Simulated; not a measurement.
Ir, response to strain

Take Ir in the fcc (Cu type) structure (space group Fm-3m, No. 225; a = 3.872 Å; relaxed with 0.1 eV smearing) as the base. Axes: x, y, z lie along the cube axes.

Strains are applied to the cell and any free atomic positions relax; under biaxial strain the out-of-plane vector relaxes too.

The values are results of PBE, scalar-relativistic without spin-orbit coupling, not measurements.

Notes on the quantities. energy relative to the base: free energy F; in-plane stress: mean in-plane stress (compression positive).

```json
[
 {"change": "base", "energy relative to the base": "0 meV/atom", "in-plane stress": "–", "out-of-plane strain": "–"},
 {"change": "biaxial strain −3.00 %, plane normal [001], relaxed out of plane", "energy relative to the base": "+57 meV/atom", "in-plane stress": "+22.1 GPa", "out-of-plane strain": "+2.46 %"},
 {"change": "biaxial strain −2.50 %, plane normal [001], relaxed out of plane", "energy relative to the base": "+39 meV/atom", "in-plane stress": "+17.9 GPa", "out-of-plane strain": "+2.03 %"},
 {"change": "biaxial strain −2.00 %, plane normal [001], relaxed out of plane", "energy relative to the base": "+24 meV/atom", "in-plane stress": "+14.0 GPa", "out-of-plane strain": "+1.61 %"},
 {"change": "biaxial strain −1.50 %, plane normal [001], relaxed out of plane", "energy relative to the base": "+13 meV/atom", "in-plane stress": "+10.2 GPa", "out-of-plane strain": "+1.20 %"},
 {"change": "biaxial strain −1.00 %, plane normal [001], relaxed out of plane", "energy relative to the base": "+5.9 meV/atom", "in-plane stress": "+6.6 GPa", "out-of-plane strain": "+0.80 %"},
 {"change": "biaxial strain +0.50 %, plane normal [001], relaxed out of plane", "energy relative to the base": "+1.4 meV/atom", "in-plane stress": "-3.1 GPa", "out-of-plane strain": "-0.39 %"},
 {"change": "biaxial strain +1.00 %, plane normal [001], relaxed out of plane", "energy relative to the base": "+5.5 meV/atom", "in-plane stress": "-6.0 GPa", "out-of-plane strain": "-0.78 %"},
 {"change": "biaxial strain +2.00 %, plane normal [001], relaxed out of plane", "energy relative to the base": "+21 meV/atom", "in-plane stress": "-11.4 GPa", "out-of-plane strain": "-1.55 %"},
 {"change": "biaxial strain +3.00 %, plane normal [001], relaxed out of plane", "energy relative to the base": "+46 meV/atom", "in-plane stress": "-16.1 GPa", "out-of-plane strain": "-2.31 %"}
]
```

No phonon test of stability was made. The final runs are not spin-polarised.
